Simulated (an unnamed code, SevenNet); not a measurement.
**GeTe (alpha phase, started from the alpha GeTe type, R3m, No. 160, 2 atoms in the primitive cell; a and c are those of the larger hexagonal cell): properties by level of theory**

```csv
level (code),lattice parameter a (Å),lattice parameter c (Å)
SevenNet-0,4.223,11.042
SevenNet-l3i5,4.212,11.102
LDA (unnamed code),4.131,10.371
PBE (unnamed code),4.227,10.920
PBEsol (unnamed code),4.162,10.465
r²SCAN (unnamed code),4.188,11.057
```

The unnamed code's density-functional and Hartree–Fock values are scalar-relativistic unless marked +SOC, with PAW data made under PBE.

Computed values are for the static lattice.

This rhombohedral, polar structure is the known phase of GeTe at room temperature.

The unnamed code is an electronic-structure program.
